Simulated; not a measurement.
Start from InHO2 (space group Pmn2_1, No. 31; a = 3.2918 Å, b = 4.5634 Å, c = 5.2942 Å).

It is then changed as follows: cell and atoms relaxed at a pressure of 3 GPa.

Levels (PAW): PBEsol (420 eV, without spin-orbit coupling); PBEsol+SOC (420 eV, noncollinear with spin-orbit coupling).

The geometry is relaxed with PBEsol.

| Item | Result |
|---|---|
| PBEsol lowest conduction level above the VBM at special points | Γ 2.11 eV; Y 4.77 eV; Z 4.98 eV; T 5.91 eV |
| PBEsol valence-band top at Γ | 0.00, -0.03, -0.03 eV |
| PBEsol electron mass | 0.24 mₑ (at Γ) |

Task: What does PBEsol+SOC give at this geometry for the lowest conduction level above the VBM at special points, valence-band top at Γ and electron mass?

Result: The lowest conduction level above the VBM at special points goes from Γ 2.11 eV; Y 4.77 eV; Z 4.98 eV; T 5.91 eV to Γ 2.10 eV; Y 4.77 eV; Z 4.97 eV; T 5.91 eV; the valence-band top at Γ (three highest Kramers pairs, from the VBM) changes from 0.00, -0.03, -0.03 eV to 0.00, -0.03, -0.05 eV; the electron mass stays 0.24 mₑ (at Γ).

Single points use the geometry relaxed with PBEsol. Differences between runs with and without spin-orbit coupling are approximate. The levels and masses belong to the bands next to the band gap. Load acts through the strain it causes; cell and atoms are relaxed under it. Masses are band curvatures over ±0.01 Å⁻¹ around the edge. No phonon test of stability was made.
